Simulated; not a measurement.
# zincblende CdTe (F-43m): a fit under uniaxial stress along [110] (tension)

Cell and atoms relaxed with PBEsol to each stress σ (compression positive); gaps by PBE with spin-orbit coupling, rigid bands (plane waves, PAW). Unloaded cell: a = 4.589 Å, b = 4.589 Å, c = 4.589 Å, α = 60.00°, β = 60.00°, γ = 60.00°.

```
σ (GPa)  strain along [110] (%)  gap (eV)
-------  ----------------------  --------
0                             0     0.492
-1.50                      3.96     0.388
-2.50                      6.95     0.339
-3.50                     10.55     0.328
```

Q: Fit E_g = 0.492 eV + aσ + bσ² and ε = cσ + dσ² to the loaded rows by least squares.

A: a = 0.0900 eV/GPa, b = 0.0122 eV/GPa²; c = -2.30 %/GPa, d = 0.202 %/GPa².

Q: One run was withheld, at σ = -0.50 GPa. Predict its gap and its strain along [110], then set them beside the run.

A: E_g = 0.492 + (0.0900)(-0.50) + (0.0122)(-0.50)² = 0.450 eV and ε = (-2.30)(-0.50) + (0.202)(-0.50)² = 1.20 %. The run gave 0.456 eV and 1.27 %, misses of 0.006 eV and 0.07 percentage points.

Gaps are resolved to about 0.01 eV; third decimals are kept for the arithmetic. Every relaxation keeps the zincblende phase (space group Imm2 under this load), so a transition, a distortion that breaks the symmetry or fracture can't show.
